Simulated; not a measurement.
## Response to strain in In2Ni3Se2

Base system: In₂Ni₃Se₂ (space group R-3m, No. 166; a = 5.3483 Å, c = 14.0717 Å (hexagonal axes); non-magnetic; a cell from a computed database, its experimental status unchecked). Axes: x lies along a and z along c of the hexagonal cell.

Strains are applied to the cell and any free atomic positions relax; under biaxial strain the out-of-plane vector relaxes too; under stress the whole cell relaxes.

Calculations: PBEsol/PAW, no spin-orbit coupling.

Notes on the quantities. energy relative to the base: free energy F.

```tsv
change	energy relative to the base	shortest interatomic distance
base	0 meV/atom	2.268 Å
biaxial strain −3.80 %, plane normal [001], relaxed out of plane	+27 meV/atom	2.280 Å
uniaxial strain ε_zz = −2.99 %	+7.8 meV/atom	2.253 Å
uniaxial stress, 1 GPa tension along z	+0.5 meV/atom	2.272 Å
```

Without a gap, meshes like the base's 11×11×11 leave anisotropic stresses uncertain by several tenths of a GPa, and small strain energies with them. Beyond what the load breaks, stability against distortions was not tested. Seeded moments were not kept for the base. All final runs are without spin polarisation.
